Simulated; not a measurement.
CoSi: Co → Ti

The parent structure is CoSi (space group P2_13, No. 198; a = 4.3831 Å; non-magnetic).

Modification: every Co is replaced by Ti; the structure is relaxed again.

All numbers come from plane-wave PAW DFT at the r2SCAN level (unnamed code 500 eV), without spin-orbit coupling. Γ-centred 10×10×10 mesh, Fermi–Dirac width 0.05 eV, for the changed cell.

```
quantity                                  base          changed         shift
-----------------------------  ---------------  ---------------  ------------
density                             6.86 g/cm³       4.14 g/cm³  -2.728 g/cm³
lattice parameter a                   438.3 pm         495.9 pm      +57.6 pm
space group                    P2_13 (No. 198)  P2_13 (No. 198)             –
shortest interatomic distance         229.2 pm         257.6 pm     +28.35 pm
band gap                                  zero             zero             –
```

Final structure:

```yaml
crystal:
  lattice:
    - [4.95946, 0.00000, 0.00000]
    - [0.00000, 4.95946, 0.00000]
    - [0.00000, 0.00000, 4.95946]
  atoms:
    - { symbol: Ti, position: [0.14309, 0.14309, 0.14309] }
    - { symbol: Ti, position: [0.64309, 0.35691, 0.85691] }
    - { symbol: Ti, position: [0.85691, 0.64309, 0.35691] }
    - { symbol: Ti, position: [0.35691, 0.85691, 0.64309] }
    - { symbol: Si, position: [0.84322, 0.84322, 0.84322] }
    - { symbol: Si, position: [0.34322, 0.65678, 0.15678] }
    - { symbol: Si, position: [0.15678, 0.34322, 0.65678] }
    - { symbol: Si, position: [0.65678, 0.15678, 0.34322] }
```

No phonon test of stability was made. As relaxed here, TiSi is a hypothetical phase, not in the database extracts checked. Seeded moments were not kept for the base. The final runs are not spin-polarised. TiSi has a high density of states at the Fermi level and may be magnetic at this level. The zero or small gap of CoSi can change with the level of theory.
